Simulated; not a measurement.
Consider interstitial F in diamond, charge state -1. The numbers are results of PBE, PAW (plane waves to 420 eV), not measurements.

Cell of 64 host sites held at the relaxed PBE lattice; a 2×2×2 k-point mesh shifted by half a step; Fermi-Dirac width 0.01 eV, spin-restricted; finite-size errors left in. No zero-point or tunnelling terms. The host's phase is taken as given; its stability against other phases was not computed. The charge state is imposed; whether it is stable for some Fermi level was not computed. Sites that were not tried may lie lower.

Barriers: single points on a 3×3×3 k-point mesh shifted by half a step at the bands' geometries.

The step: a concerted move, in which F travels most; the atom moves 1.48 Å along (-0.29, 0.00, 0.29) of the unit cell; at the start the F atom holds a host C site and a host atom stands off its site; at the end the F atom holds a host C site and a host atom stands off its site; the moving atom starts with neighbours C at 1.29, C at 1.64, C at 1.93, 2 C at 1.99, 2 C at 2.19 Å and ends with C at 1.29, C at 1.64, C at 1.93, 2 C at 1.99, 2 C at 2.19 Å.

Q: Estimate the migration barrier of this step that PBE, PAW returns for this input.

A: 458 meV, the same both ways. At the saddle the moving atom has neighbours C at 1.35, C at 1.57, C at 1.76, 2 C at 2.03, 2 C at 2.17 Å. The program found a first-order saddle point.
